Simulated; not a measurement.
# Response to strain in Si

Base system: Si in the diamond structure (space group Fd-3m, No. 227; a = 5.434 Å).

Strains are applied to the cell and any free atomic positions relax.

Level of theory: PBEsol (PAW, spin-orbit coupling left out).

Notes on the quantities. energy relative to the base: free energy F.

```tsv
variant	volume per atom	smallest direct gap	energy relative to the base
base	20.05 Å³	2.52 eV	0 meV/atom
isotropic strain −2.00 %	18.88 Å³	2.54 eV	+22 meV/atom
isotropic strain −1.50 %	19.17 Å³	2.54 eV	[?]
isotropic strain −1.00 %	19.46 Å³	2.53 eV	+5.4 meV/atom
isotropic strain −0.50 %	19.76 Å³	2.53 eV	+1.3 meV/atom
isotropic strain +0.50 %	20.36 Å³	2.51 eV	+1.3 meV/atom
isotropic strain +1.00 %	20.66 Å³	2.51 eV	+5.1 meV/atom
isotropic strain +1.50 %	20.97 Å³	2.46 eV	+11 meV/atom
isotropic strain +2.00 %	21.28 Å³	2.40 eV	[?]
isotropic strain +3.00 %	21.91 Å³	2.27 eV	+43 meV/atom
```

Task: Fill in the withheld entries from the trend.

Result: 
- isotropic strain −1.50 %, energy relative to the base: +12 meV/atom
- isotropic strain +2.00 %, energy relative to the base: +20 meV/atom

No phonon test of stability was made.
